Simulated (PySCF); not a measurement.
PySCF 2.14.0, PBE/def2-tzvp, df: Hf(Cl)4(NH3) ([NH3]->[Hf]([Cl])([Cl])([Cl])[Cl]), 9 atoms. The geometry is a generated start, not checked to be a minimum at this level.

task: energy
method: pbe
basis: def2-tzvp
two-electron scheme: density fitting
mol.max_memory: 3000 MB
mf.init_guess: minao (default)
mf.DIIS: CDIIS (default)
mf.diis_space: 8 (default)
mf.conv_tol: 1e-09 (default)
mf.grids.level: 3 (default)
effective core potentials: those of the basis set, past Kr
basis functions: 237
grid points: 142640

Machine: one whole node, Arm Neoverse V2, 96 cores on 1 socket, no SMT, 1 L3 cache group.

Wall times, medians of two to five repeats, each run alone on the node (launch to exit). Processes are pinned to neighbouring cores unless said otherwise. The build: PyPI wheel: OpenMP (GNU), a bundled serial OpenBLAS 0.3.3 under its C layer, NumPy's threaded OpenBLAS held to generic ARMv8 kernels, libcint, Libxc; another build can shift the numbers. Scratch files lie in a memory file system.

Started as
```bash
OMP_NUM_THREADS=32 OPENBLAS_NUM_THREADS=1 python -u run.py
```
(32 threads, 1 BLAS thread) it takes 4.9 s and 14 Fock builds (products with the orbital Hessian counted alike).

Task: What happens to the run time with 88 threads, 1 BLAS thread?

Result: About 6.2 s (3 runs within 6 %): 1.3× as long, on 88 cores in place of 32, so 3.5× the core-time. The largest move is in the rest of the SCF (diagonalisation, DIIS, set-up): 1.2 s to 3.0 s. Change in the result: energy equal as printed.
